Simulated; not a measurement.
The parent structure is Cd in the hcp (Mg type) structure (space group P6_3/mmc, No. 194; relaxed with 0.1 eV smearing).

```yaml
crystal:
  lattice:
    - [3.02943, 0.00000, 0.00000]
    - [-1.51472, 2.62357, 0.00000]
    - [0.00000, 0.00000, 5.75892]
  atoms:
    - { symbol: Cd, position: [0.66667, 0.33333, 0.75000] }
    - { symbol: Cd, position: [0.33333, 0.66667, 0.25000] }
```

Cartesian axes are those of the cell as printed.

Level of theory: PBE (PAW; 420 eV plane waves; spin-orbit coupling left out).

It is then changed as follows: uniaxial strain ε_zz = +2.00 %, all other strain components held at zero; the atoms relax in the strained cell.

**Question.** Predict the stress tensor and what it implies for the stiffness.

**Answer.** Stress of the strained cell less that of the base (GPa, compression positive):
```
   -0.5     0.0     0.0
    0.0    -0.5     0.0
    0.0     0.0    -0.7
```

Then −Δσ_ii/ε with ε = 0.0200 gives secant stiffness values (nonlinear terms included at this strain): C33 ≈ 35 GPa, C13 ≈ 27 GPa and C23 ≈ 27 GPa.

Whether these cells are dynamically stable was not tested.
